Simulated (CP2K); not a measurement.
CP2K run on Al (Fm-3m, 1 atom in the cell): zone-centre phonon calculation.

Method: CP2K 2026.2 with PBE, GPW, DZVP-MOLOPT-SR-GTH basis, GTH-PBE potentials (GTH_POTENTIALS).

```xyz
1
Lattice="2.9159 0.0000 0.0000 1.4580 2.5253 0.0000 1.4580 0.8418 2.3808" Properties=species:S:1:pos:R:3 pbc="T T T"
Al     0.0000     0.0000     0.0000
```

Reference input (self-consistent single point, DFT PBE, GPW, DZVP-MOLOPT-SR-GTH basis, GTH-PBE potentials (GTH_POTENTIALS)): CUTOFF = 400 Ry; REL_CUTOFF = 40 Ry; SMEAR/METHOD = GAUSSIAN; SIGMA = 0.05 eV; KPOINTS/SCHEME = MONKHORST-PACK 11 11 11; XC_FUNCTIONAL = PBE; Al/BASIS_SET = DZVP-MOLOPT-SR-GTH; Al/POTENTIAL = GTH-PBE-q3; METHOD = GPW; EPS_DEFAULT = 1e-10; NGRIDS = 5; SCF_GUESS = ATOMIC. This run's input differs from it in these lines:

```diff
@@ -2,3 +2,3 @@
   PROJECT al
-  RUN_TYPE ENERGY_FORCE
+  RUN_TYPE VIBRATIONAL_ANALYSIS
   PRINT_LEVEL MEDIUM
@@ -7,3 +7,2 @@
   METHOD Quickstep
-  STRESS_TENSOR ANALYTICAL
   &DFT
@@ -14,2 +13,3 @@
       EPS_DEFAULT 1E-10
+      EXTRAPOLATION USE_GUESS
     &END QS
@@ -22,3 +22,3 @@
       SCF_GUESS ATOMIC
-      EPS_SCF 1E-6
+      EPS_SCF 1E-8
       MAX_SCF 100
@@ -47,12 +47,2 @@
     &PRINT
-      &MO
-        EIGENVALUES T
-        OCCUPATION_NUMBERS T
-        NDIGITS 8
-        FILENAME mo
-        &EACH
-          QS_SCF 0
-        &END EACH
-        ADD_LAST NUMERIC
-      &END MO
       &MULLIKEN ON
@@ -78,6 +68,13 @@
     &END FORCES
-    &STRESS_TENSOR ON
-    &END STRESS_TENSOR
   &END PRINT
 &END FORCE_EVAL
+&VIBRATIONAL_ANALYSIS
+  DX 0.01
+  FULLY_PERIODIC T
+  NPROC_REP 1
+  &PRINT
+    &PROGRAM_RUN_INFO ON
+    &END PROGRAM_RUN_INFO
+  &END PRINT
+&END VIBRATIONAL_ANALYSIS
```

Output (repeated stretches shortened):

```
 GLOBAL| Method name                                                        CP2K
 GLOBAL| Project name                                                         al
 GLOBAL| Run type                                           VIBRATIONAL_ANALYSIS

 CELL| Volume [angstrom^3]:                                            17.531392
   [... lines left out ...]
 VIB|                                     Total energy:          -2.071153903648
 VIB|    ATOM                            X                Y                Z
 VIB|      Al                     -0.000000030      0.000000000      0.000000000
 VIB| REPLICA Nr.    1- Energy and Forces for particle:    1  coordinate: Y - DY
 VIB|                                     Total energy:          -2.071153903650
 VIB|    ATOM                            X                Y                Z
 VIB|      Al                      0.000000000     -0.000000030      0.000000000
 VIB| REPLICA Nr.    1- Energy and Forces for particle:    1  coordinate: Z - DZ
 VIB|                                     Total energy:          -2.071153903649
 VIB|    ATOM                            X                Y                Z
 VIB|      Al                      0.000000000      0.000000000     -0.000000030
 VIB|
  Minimum Structure - Energy and Forces:
 VIB|                                     Total energy:          -2.071153902167
 VIB|    ATOM                            X                Y                Z
 VIB|      Al                      0.000000000     -0.000000000      0.000000000

 VIB| Hessian (before multiplying by 1E6/(sqrt(mass_i)*sqrt(mass_j)))

                   1             2             3
     1 Al  -3.034371E-06  6.923946E-09  4.898792E-09
     2 Al   6.909276E-09 -3.041767E-06  2.843568E-09
     3 Al   4.885487E-09  2.686892E-09 -3.044402E-06

 VIB| Hessian in cartesian coordinates (mass weighted)

                   1             2             3
     1 Al  -6.169385E-05  1.407754E-07  9.960066E-08
     2 Al   1.404772E-07 -6.184423E-05  5.781451E-08
     3 Al   9.933015E-08  5.462902E-08 -6.189779E-05

 VIB| Cartesian Low frequencies ---
 VIB| -6.1938379E-05 -6.1928391E-05 -6.1569100E-05

 VIB| Eigenvectors before removal of rotations and translations

                   1             2             3
     1 Al  -3.603032E-01 -4.623726E-01  8.101809E-01
     2 Al  -3.371459E-02  8.744016E-01  4.840300E-01
     3 Al   9.322258E-01 -1.470827E-01  3.306384E-01
 VIB| No further vibrational info. Detected a single atom
```

The run finished, but there is no optical phonon to report: with one atom in the cell, the only zone-centre modes are the three acoustic translations, whose frequencies are zero by translational invariance. The tiny negative Hessian entries are numerical noise, not an instability.

The starting cell comes from a database of computed structures (which also holds hypothetical and non-ambient phases and stackings), without a prior relaxation at this level. Its lattice was rescaled by a random factor within 2.5 % of one. Values carry the incompleteness of an atom-centred basis.

Cost on one core of a shared machine: roughly 4 min.
